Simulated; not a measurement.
Defect: Cu-vacancy pair (Cu on one host W site, one W site vacant) in WN (P-6m2), neutral cell. Method: PBE, PAW (plane waves to 420 eV).

54-site cell at the relaxed PBE lattice, a 2×2×2 k-point mesh shifted by half a step along c, smearing 0.10 eV, spin-restricted, no finite-size correction. Energies are static. Spin-orbit coupling is left out. The host's phase is taken as given; its stability against other phases was not computed. Forms of the defect that were not tried may lie lower.

Barriers: single points on a 4×4×3 k-point mesh shifted by half a step along c at the bands' geometries.

The step: direct exchange of Cu with the vacancy (Cu-vacancy distance between ideal sites 2.87 Å throughout). Atoms about the jump, Cartesian Å from the middle of the jump, before and after:

| atom | x0 | y0 | z0 | x1 | y1 | z1 |
|---|---|---|---|---|---|---|
| Cu1 | 0.39 | -0.68 | 0.00 | -0.39 | 0.68 | 0.00 |
| N2 | -0.77 | -0.43 | 1.62 | -0.76 | -0.46 | 1.62 |
| N3 | -0.77 | -0.43 | -1.62 | -0.76 | -0.46 | -1.62 |
| W4 | 2.22 | 1.31 | 0.00 | 2.25 | 1.26 | 0.00 |
| W5 | -2.21 | -1.25 | 0.00 | -2.19 | -1.29 | 0.00 |
| N6 | 2.18 | -0.39 | -1.51 | 2.18 | -0.39 | -1.50 |
| N7 | 0.75 | 2.08 | -1.50 | 0.75 | 2.08 | -1.51 |
| N8 | 2.18 | -0.39 | 1.51 | 2.18 | -0.39 | 1.50 |
| N9 | 0.75 | 2.08 | 1.50 | 0.75 | 2.08 | 1.51 |
| W10 | 0.74 | -1.25 | -2.87 | 0.74 | -1.25 | -2.84 |
| W11 | -0.71 | 1.26 | -2.84 | -0.71 | 1.26 | -2.87 |
| W12 | 0.74 | -1.25 | 2.87 | 0.74 | -1.25 | 2.84 |
| W13 | -0.71 | 1.26 | 2.84 | -0.71 | 1.26 | 2.87 |
| N14 | 0.74 | -2.90 | -1.51 | 0.74 | -2.90 | -1.50 |
| N15 | -2.14 | 2.09 | -1.50 | -2.15 | 2.09 | -1.51 |
| N16 | 0.74 | -2.90 | 1.51 | 0.74 | -2.90 | 1.50 |
| N17 | -2.14 | 2.09 | 1.50 | -2.15 | 2.09 | 1.51 |

Q: Give the saddle-point geometry and the barrier.

A: 
```csv
atom,x,y,z
Cu1,0.00,0.00,0.00
N2,-0.72,-0.41,1.68
N3,-0.73,-0.41,-1.69
W4,2.25,1.30,0.00
W5,-2.26,-1.30,0.00
N6,2.20,-0.39,-1.52
N7,0.76,2.10,-1.52
N8,2.20,-0.39,1.52
N9,0.76,2.10,1.52
W10,0.76,-1.24,-2.87
W11,-0.70,1.29,-2.87
W12,0.76,-1.24,2.87
W13,-0.70,1.29,2.87
N14,0.74,-2.89,-1.51
N15,-2.13,2.09,-1.51
N16,0.74,-2.89,1.50
N17,-2.13,2.09,1.50
```
It lies 0.075 eV above the start and 0.075 eV above the end. The saddle point's order was not checked, and it lies on a symmetry element of the cell, where a band can be held.
